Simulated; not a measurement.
```xyz
3
Lattice="0.0000 3.1345 3.1345 3.1345 0.0000 3.1345 3.1345 3.1345 0.0000" Properties=species:S:1:pos:R:3 pbc="T T T"
Mg     1.5672     1.5672     1.5672
Mg     4.7017     4.7017     4.7017
Ge     0.0000     0.0000     0.0000
```

No spin polarisation.

All numbers come from an electronic-structure code, PBEsol, PAW, cutoff 420 eV, no spin-orbit coupling. k-mesh 13×13×13 (Γ-centred); smearing 0.05 eV (Fermi–Dirac).

Problem. Estimate the band gap.

Solution. About 0.04 eV, indirect (Γ to X).

Problem. Estimate the pressure.

Solution. 2.6 GPa.

Problem. What is the computed space group?

Solution. Fm-3m (No. 225).

The cells carry an imposed strain or load. No phonon test of stability was made. All final runs are without spin polarisation. The cell was made from Mg$_{2}$Ge in the anti-fluorite structure (space group Fm-3m, No. 225) by this change: isotropic strain −1.50 %. PBEsol underestimates the gap of Mg2Ge, which is a semiconductor in experiment, so the near-closed gap here belongs to the functional.
